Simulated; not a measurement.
Start of a relaxation of MoTe2 on TaSe2 (TaSe2 trigonal-prismatic (1H); MoTe2 trigonal-prismatic (1H); facing atoms over hollows or bridges; layers strained to one cell):

```
CELL_PARAMETERS angstrom
      3.43743     0.00000     0.00000
     -1.71871     2.97690     0.00000
      0.00000     0.00000    28.08000
ATOMIC_POSITIONS crystal
  Se 0.66667 0.33333 0.32051
  Ta 0.33333 0.66667 0.38034
  Se 0.66667 0.33333 0.44017
  Te 0.33333 0.66667 0.55057
  Mo 0.00000 0.00000 0.61503
  Te 0.33333 0.66667 0.67949
```

Method: PBE+D3(BJ) (plane waves to 420 eV, PAW). Spin–orbit coupling is left out; the runs are not spin-polarised. Its k-point mesh 15×15×1, Fermi–Dirac width 0.05 eV. A dipole correction is on.

Held fixed: the whole cell; free forces relaxed under 0.012 eV/Å.

### Question
What does it relax into, and how much energy is released?

### Answer
The energy falls by 0.016 eV, and the end has space group P3m1, which the start had and the run cannot lower; the largest move of an atom within the cell is 0.043 Å (Te6).

```
CELL_PARAMETERS angstrom
      3.43743     0.00000     0.00000
     -1.71871     2.97690     0.00000
      0.00000     0.00000    28.08000
ATOMIC_POSITIONS crystal
  Se 0.66667 0.33333 0.32015
  Ta 0.33333 0.66667 0.38016
  Se 0.66667 0.33333 0.43970
  Te 0.33333 0.66667 0.54974
  Mo 0.00000 0.00000 0.61534
  Te 0.33333 0.66667 0.68103
```
